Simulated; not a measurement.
A periodic model of amorphous Si40O20:

```
CELL_PARAMETERS angstrom
     10.18622     0.00000     0.00000
      0.00000    10.18622     0.00000
      0.00000     0.00000    10.18622
ATOMIC_POSITIONS crystal
  Si 0.68122 0.64547 0.92069
  Si 0.18095 0.54179 0.84523
  Si 0.08845 0.38605 0.13898
  Si 0.48647 0.07612 0.78301
  Si 0.18642 0.39955 0.35102
  Si 0.08369 0.27059 0.50284
  Si 0.49806 0.60717 0.33544
  Si 0.75057 0.83618 0.05264
  Si 0.89854 0.70436 0.17370
  Si 0.61704 0.87885 0.32099
  Si 0.95221 0.66690 0.56246
  Si 0.42007 0.55814 0.02819
  Si 0.71530 0.36179 0.27137
  Si 0.54780 0.39669 0.41745
  Si 0.35403 0.04752 0.39192
  Si 0.22961 0.61331 0.44206
  Si 0.65120 0.17972 0.17054
  Si 0.77514 0.02176 0.54720
  Si 0.00586 0.79274 0.35862
  Si 0.12784 0.12551 0.93083
  Si 0.35237 0.10249 0.97142
  Si 0.95222 0.54358 0.85151
  Si 0.44841 0.26258 0.10809
  Si 0.18108 0.68326 0.65395
  Si 0.69638 0.01575 0.87878
  Si 0.09269 0.94330 0.79596
  Si 0.86382 0.93755 0.74077
  Si 0.99845 0.17119 0.11384
  Si 0.14347 0.31281 0.79597
  Si 0.62507 0.29321 0.60665
  Si 0.37772 0.27202 0.33011
  Si 0.06147 0.02642 0.30306
  Si 0.78916 0.44471 0.97942
  Si 0.02595 0.81650 0.99729
  Si 0.81816 0.71149 0.74339
  Si 0.30268 0.90506 0.12803
  Si 0.88777 0.44611 0.63961
  Si 0.88775 0.48041 0.18553
  Si 0.79038 0.20348 0.99503
  Si 0.29448 0.91221 0.67192
  O  0.73455 0.93375 0.42057
  O  0.23608 0.00557 0.27761
  O  0.05501 0.12387 0.43540
  O  0.51795 0.63825 0.92893
  O  0.38341 0.66313 0.43049
  O  0.65201 0.90474 0.16771
  O  0.27368 0.59519 0.96979
  O  0.61300 0.72014 0.34626
  O  0.14919 0.87013 0.08997
  O  0.16809 0.26082 0.64317
  O  0.15537 0.72395 0.34816
  O  0.51797 0.22554 0.70867
  O  0.29258 0.99829 0.53053
  O  0.73239 0.39676 0.67085
  O  0.89539 0.92026 0.01826
  O  0.48157 0.95435 0.36029
  O  0.44304 0.59983 0.18245
  O  0.70368 0.16242 0.54357
  O  0.44470 0.40088 0.01882
  O  0.93728 0.31935 0.55062
```

Methods: PBE, scalar-relativistic without spin-orbit coupling; r2SCAN, scalar-relativistic without spin-orbit coupling. Neutral PBE cell, which sets geometry, pressure and energy: sampling: a 2×2×2 Γ-centred mesh; Fermi-Dirac width 0.02 eV; no spin polarisation. The usual formal charges leave 120 electrons over, so the level spacing at the Fermi energy parts defect or band states and needn't be the band gap.

The cell was made by melting and quenching with the CHGNet potential and then relaxed with DFT. O atoms were pushed apart under 1.9 Å during the dynamics, to hinder bonds among them. The hot cell started wider than the set density and was brought back towards it in steps. It is the lowest in DFT energy of 2 quenches. It is a model cell: composition and starting density were chosen by hand, and all elements were melted together. No dispersion term was used. Its density started from a set value of 2.20 and ended at 2.27 g/cm³. Cooling (nominally 150 K/ps over its main leg) ran many orders faster than in experiment, which tends to leave more defects and strain. One small periodic cell is one sample of the glass; other quenches scatter about these values. The volume was free in the relaxation, at fixed shape.

Problem. Give the pressure, the energy against reference phases and the spacing of the highest filled and lowest empty levels.

Solution. 
| Property | Result |
|---|---|
| Pressure on a 2×2×2 Γ-centred mesh | 0.03 GPa |
| Largest force and stress component on that mesh (the relaxation ran on the zone centre alone) | 0.46 eV/Å and 1.9 GPa |
| Energy relative to alpha cristobalite + silicon (lowest mix at this level among the phases computed, not always the ambient ones) | 0.441 eV/atom |
| Level spacing at the Fermi energy on a 2×2×2 Γ-centred mesh (PBE) | 0.31 eV |
| Level spacing at the Fermi energy at the zone centre (PBE) | 0.54 eV |
| Level spacing at the Fermi energy at the zone centre (r2SCAN) | 0.63 eV |
| Distance between the nearest levels spread over more than a fifth of the atoms or a third of the atoms of their main element (six at least) (PBE, zone centre) | 0.54 eV |

Problem. At PBE and the zone centre, how localised are the states just below and above the Fermi level (participation number: the atoms over which a state spreads)?

Solution. The highest filled state is spread over 19.5 atoms' worth, largest on Si3, with weights by element (charge in smoothed Voronoi cells) Si 0.88, O 0.12. The lowest empty state is spread over 24.5 atoms' worth, largest on Si4, with weights by element (charge in smoothed Voronoi cells) Si 0.88, O 0.12.

The PBE level spacing falls from 0.54 eV at the zone centre to 0.31 eV on the 2×2×2 mesh, so it is a value of this cell and mesh.

Neighbours within Si-Si 2.60 Å, Si-O 2.08 Å, O-O 1.58 Å count as bonded. Two cations that share two anions don't count as bonded, nor two that share one unless they lie closer than Si-Si 2.38 Å.

A PBE run started with 1 μB on atoms that lack a bond or may hold spare charge lost its moments; other starts weren't tried.
